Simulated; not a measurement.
## A computed series for CsSnI3: response to strain

The reference is CsSnI$_{3}$ in the cubic perovskite structure (space group Pm-3m, No. 221; a = 6.131 Å). Axes: x, y, z lie along the cube axes.

Strains are applied to the cell and any free atomic positions relax.

The values are results of PBEsol/PAW, scalar-relativistic without spin-orbit coupling, not measurements.

Notes on the quantities. pressure: mean of the normal stresses, compression positive; energy relative to the base: free energy F.

| change | pressure | volume per atom | energy relative to the base |
|---|---|---|---|
| base | 0.00 GPa | 46.08 Å³ | 0 meV/atom |
| uniaxial strain ε_zz = +0.60 % | -0.10 GPa | 46.36 Å³ | +0.2 meV/atom |
| uniaxial strain ε_zz = +1.20 % | -0.20 GPa | 46.63 Å³ | +0.9 meV/atom |
| uniaxial strain ε_zz = +1.80 % | (withheld) | 46.91 Å³ | (withheld) |
| uniaxial strain ε_zz = +2.40 % | -0.38 GPa | 47.19 Å³ | +3.3 meV/atom |
| uniaxial strain ε_zz = +3.00 % | -0.46 GPa | 47.46 Å³ | +5.1 meV/atom |

Task: Fill in the withheld entries from the trend.

Result: 
- uniaxial strain ε_zz = +1.80 %, pressure: -0.29 GPa
- uniaxial strain ε_zz = +1.80 %, energy relative to the base: +1.9 meV/atom

Stability against distortions was not tested. Many cubic perovskites are stable only at high temperature; tilts and polar distortions were not tested.
